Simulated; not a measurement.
# Competing hops of O vacancy in Li2ZrO3 (C2/c), charge state +2

Defect: O vacancy in Li2ZrO3 (C2/c), charge state +2. These are PBE, PAW (plane waves to 420 eV) values and carry that method's errors.

Settings: 96 host sites, the relaxed PBE lattice, the Γ point alone, smearing 0.01 eV, spin-restricted, no image-charge correction. Energies are static. The charge state is imposed; whether it is stable for some Fermi level was not computed. Forms of the defect that were not tried may lie lower.

Barriers: single points on a 2×2×2 k-point mesh shifted by half a step at the bands' geometries (they differ from the bands' own by up to 0.06 eV, and are uncertain by about as much).

```json
[
 {"Route": "one O atom jumps into the vacancy from a nearby O site", "Start site over the lowest site run (eV)": "0.00", "Hop (Å)": "2.15", "Forward barrier (eV)": "0.48", "Backward barrier (eV)": "0.48", "Neighbours at the start": "Li at 2.07, Li at 2.22, Li at 2.60; 2 Zr at 2.05 Å", "Neighbours at the saddle": "2 Zr at 1.95 Å", "Saddle order": "not checked, on a symmetry element", "Forward, on the band's own sampling (eV)": "0.47"},
 {"Route": "one O atom jumps into the vacancy from a nearby O site", "Start site over the lowest site run (eV)": "0.00", "Hop (Å)": "2.89", "Forward barrier (eV)": "1.15", "Backward barrier (eV)": "1.15", "Neighbours at the start": "Li at 2.04, Li at 2.10, Li at 2.17, Li at 2.39; Zr at 2.13, Zr at 2.14 Å", "Neighbours at the saddle": "Li at 1.85, Li at 2.06; Zr at 1.93 Å", "Saddle order": "not checked", "Forward, on the band's own sampling (eV)": "1.13"},
 {"Route": "one O atom jumps into the vacancy from a nearby O site", "Start site over the lowest site run (eV)": "0.00", "Hop (Å)": "2.88", "Forward barrier (eV)": "1.30", "Backward barrier (eV)": "1.30", "Neighbours at the start": "Li at 2.09, Li at 2.12, Li at 2.18, Li at 2.28; 2 Zr at 2.13 Å", "Neighbours at the saddle": "Li at 1.79; Zr at 1.94 Å", "Saddle order": "not checked", "Forward, on the band's own sampling (eV)": "1.24"},
 {"Route": "one O atom jumps into the vacancy from a nearby O site", "Start site over the lowest site run (eV)": "0.52", "Hop (Å)": "2.56", "Forward barrier (eV)": "0.92", "Backward barrier (eV)": "1.44", "Neighbours at the start": "Li at 1.96, Li at 2.15, Li at 2.28; Zr at 2.11, Zr at 2.15 Å", "Neighbours at the saddle": "Li at 1.77; Zr at 1.96 Å", "Saddle order": "not checked", "Forward, on the band's own sampling (eV)": "0.90"},
 {"Route": "one O atom jumps into the vacancy from a nearby O site", "Start site over the lowest site run (eV)": "0.52", "Hop (Å)": "2.89", "Forward barrier (eV)": "1.04", "Backward barrier (eV)": "1.56", "Neighbours at the start": "Li at 2.12, Li at 2.15, Li at 2.34, Li at 2.48; Zr at 2.08, Zr at 2.13 Å", "Neighbours at the saddle": "Li at 1.82, Li at 2.32; Zr at 1.96 Å", "Saddle order": "not checked", "Forward, on the band's own sampling (eV)": "1.02"}
]
```

Paths come from climbing-image nudged elastic band runs. Of the routes that converged and passed our checks, the lowest saddle point lies 0.48 eV above the lowest of the sites run (one O atom jumps into the vacancy from a nearby O site); other sites, such as split forms, and other routes may lie lower. A band can be held on a symmetry element, so unchecked saddle points there may be too high.

The whole set of runs took about 4 core-hours (a rough figure).
